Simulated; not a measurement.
**(CdS)n/(CdSe)m (10-10) superlattices, wurtzite type**

Atoms and period relaxed at a fixed in-plane lattice; gaps on the mesh and listed points. Materials are held in the type named, stable or not.

Method: PBE (plane waves to 420 eV, PAW). Scalar-relativistic, without spin–orbit coupling; PBE gaps are too small against experiment.

```tsv
n/m	in-plane lattice	period (Å)	PBE gap (eV)
(1) 4/4	CdS	30.43	0.57
(2) 3/1	CdSe	14.20	0.71
(3) 4/4	CdSe	29.06	0.59
(4) 5/1	CdSe	?	0.73
```

Task: What belongs in the gaps?

Result: 
- (4) 5/1, period (Å): 21.15
